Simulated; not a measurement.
The parent structure is MoSi2 (space group I4/mmm, No. 139; a = 3.217 Å, c = 7.875 Å; relaxed with 0.1 eV smearing). Axes: x, y, z lie along a, b, c of the conventional cell.

Method: PBE (plane waves to 420 eV, PAW, no spin-orbit coupling), earlier PAW set.

It is then changed as follows: uniaxial strain ε_xx = +1.91 %, all other strain components held at zero; the atoms relax in the strained cell.

**Question.** Predict the stress tensor and what it implies for the stiffness.

**Answer.** Stress of the strained cell less that of the base (GPa, compression positive):
```
   -7.1     0.0     0.0
    0.0    -2.0     0.0
    0.0     0.0    -1.6
```

Then −Δσ_ii/ε with ε = 0.0191 gives secant stiffness values (nonlinear terms included at this strain): C11 ≈ 370 GPa, C12 ≈ 104 GPa and C13 ≈ 82 GPa.

As a check, the harmonic strain energy −½ V₀ Δσ:ε is 5.7 meV/atom; the computed energy rise is 5.8 meV/atom.

Stability against distortions was not tested. The final runs are not spin-polarised.

The program is a first-principles code.
